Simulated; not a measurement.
Start from WS2 (space group P6_3/mmc, No. 194; a = 3.154 Å, c = 12.141 Å; layered, stacked along the Cartesian z axis). Axes: x lies along a and z along c of the hexagonal cell.

The values are results of PBE-D3(BJ), no spin-orbit coupling, not measurements.

For the base:

* **Valence-band top at Γ**: 0.00, -1.30, -1.42 eV

The change: a pure shear with ε_xz = ε_zx = 0.0133, atoms relaxed at fixed cell.

Task: Predict the new energy relative to the base.

Result: The energy goes up by 0.8 meV/atom.

Task: What does the calculation give for the largest internal atomic displacement after the change?

Result: The largest internal atomic displacement amounts to 0.041 Å.

Task: How does this affect the stress?

Result: The stress (xx, yy, zz, yz, xz, xy; compression positive) comes out as (0.00, 0.03, 0.10, 0.00, -0.55, 0.00) GPa.

Task: Predict the new valence-band top at Γ.

Result: The valence-band top at Γ (three highest levels, from the VBM) remains 0.00, -1.30, -1.42 eV.

With W present, leaving out spin-orbit coupling can change the band edges. The levels and masses belong to the bands next to the band gap. The cells carry an imposed strain or load. Whether these cells are dynamically stable was not tested.
